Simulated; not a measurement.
Start of a relaxation of wurtzite ZnO, (10-10) cell, strained to AlN +1.0% (held in plane at the lattice of AlN strained by +1 %):

```xyz
8
Lattice="3.1615 0.0000 0.0000 0.0000 5.0683 0.0000 0.0000 0.0000 5.8670" Properties=species:S:1:pos:R:3 pbc="T T T"
Zn     0.0000     0.0000     0.0000
O      0.0000     1.9057     0.0000
Zn     1.5808     2.5342     0.9778
O      1.5808     4.4399     0.9778
Zn     1.5808     0.0000     2.9335
O      1.5808     1.9057     2.9335
Zn     0.0000     2.5342     3.9113
O      0.0000     4.4399     3.9113
```

Computed with PBE (plane waves to 420 eV, PAW). Spin–orbit coupling is left out. Its k-point mesh 10×6×5, Fermi–Dirac width 0.01 eV.

Held fixed: cell quantities a, b, angles; free forces relaxed under 0.01 eV/Å.

Problem. What does it relax into, and how much energy is released?

Solution. The energy falls by 0.153 eV, and the end has space group Cmc2_1, which the start had and the run cannot lower.

```xyz
8
Lattice="3.1615 0.0000 0.0000 0.0000 5.0683 0.0000 0.0000 0.0000 5.9240" Properties=species:S:1:pos:R:3 pbc="T T T"
Zn     0.0000    -0.0415    -0.0273
O      0.0000     1.9472    -0.0470
Zn     1.5808     2.4927     1.0147
O      1.5808     4.4814     1.0343
Zn     1.5808    -0.0415     2.9347
O      1.5808     1.9472     2.9150
Zn     0.0000     2.4927     3.9766
O      0.0000     4.4814     3.9963
```
